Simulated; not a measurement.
Cubic perovskite CsPbCl3 (cubic high-temperature phase): LDA at its full settings (plane-wave cutoff 520 eV, 6×6×6 k mesh, Fermi–Dirac smearing 0.01 eV, scalar-relativistic PAW data made under PBE) and at cheaper ones, in a cell of 5 atoms with Γ-centred meshes.

```
level and setting             lattice constant a (Å)  bulk modulus B0 (GPa)
----------------------------  ----------------------  ---------------------
LDA                                   5.521                   29.5
LDA (Γ point alone)                   5.340                   41.6
LDA (2×2×2 k mesh)                    5.616                   27.8
LDA (4×4×4 k mesh)                    5.528                   29.6
```

Largest shifts from the full settings: lattice constant a -3.28 % (LDA (Γ point alone)); bulk modulus +41 % (LDA (Γ point alone)).

Caveats: the relaxation could not lower the start's symmetry, so the cell can be a saddle point above a distorted one (LDA, LDA (Γ point alone), LDA (2×2×2 k mesh), LDA (4×4×4 k mesh)). The program's density-functional and Hartree–Fock values are scalar-relativistic unless marked +SOC, with PAW data made under PBE.

Run with cheap settings on purpose, which may leave them unconverged: LDA (2×2×2 k mesh), LDA (4×4×4 k mesh), LDA (Γ point alone).

The program is a first-principles code.
